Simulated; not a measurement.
```xyz
40
Lattice="4.1965 0.0000 0.0000 0.0000 6.8289 0.0000 0.0000 0.0000 37.7037" Properties=species:S:1:pos:R:3 pbc="T T T"
Cd     0.0000     0.0364     0.1150
S      0.0000     2.5971     0.0381
Cd     2.0982     3.4385     1.2581
S      2.0982     6.0071     1.3093
Cd     2.0982     0.0226     3.7270
S      2.0982     2.5945     3.6869
Cd     0.0000     3.4328     4.9064
S      0.0000     6.0046     4.9328
Cd     0.0000     0.0183     7.3534
S      0.0000     2.5898     7.3309
Cd     2.0982     3.4314     8.5448
S      2.0982     6.0030     8.5634
Cd     2.0982     0.0169    10.9857
S      2.0982     2.5885    10.9671
Cd     0.0000     3.4327    12.1771
S      0.0000     6.0042    12.1996
Cd     0.0000     0.0184    14.6240
S      0.0000     2.5902    14.5976
Cd     2.0982     3.4371    15.8035
S      2.0982     6.0090    15.8436
Cd     2.0982     0.0240    18.2723
S      2.0982     2.5927    18.2212
Cd     0.0000     3.4508    19.4155
S      0.0000     6.0116    19.4923
Cd     0.0000    -0.0883    21.9534
Se     0.0000     2.5641    21.9286
Cd     2.0982     3.3446    23.3371
Se     2.0982     5.9891    23.3940
Cd     2.0982    -0.0712    25.9539
Se     2.0982     2.5711    25.8846
Cd     0.0000     3.3470    27.3010
Se     0.0000     5.9886    27.3790
Cd     0.0000    -0.0674    29.9331
Se     0.0000     2.5742    29.8551
Cd     2.0982     3.3432    31.2802
Se     2.0982     5.9855    31.3495
Cd     2.0982    -0.0698    33.8970
Se     2.0982     2.5747    33.8401
Cd     0.0000     3.3261    35.2807
Se     0.0000     5.9786    35.3055
```

Computed with PBE (plane waves to 420 eV, PAW). Scalar-relativistic, without spin–orbit coupling; PBE gaps are too small against experiment. Its k-point mesh 6×4×1, Fermi–Dirac width 0.01 eV.

Question: This cell holds two materials in layers. Name them, and give its gap and band alignment.

Answer: A (10-10) superlattice of 6 layers of CdS and 4 of CdSe (both in the wurtzite type), in-plane lattice that of CdS; the cell holds Cd20S12Se8. Offsets are the edge of CdSe less that of CdS.
```
Item                                                                                               Value
-----------------------------------------------------------------------  -------------------------------
strain of bulk CdSe held on this lattice, in plane and along the normal  -4.26 and -4.55 %, then +4.75 %
PBE gap of the superlattice over the mesh and listed points off it                               0.58 eV
valence offset, CdSe less CdS (PBE)                                                             +0.53 eV
conduction offset, CdSe less CdS (PBE)                                                          -0.08 eV
```
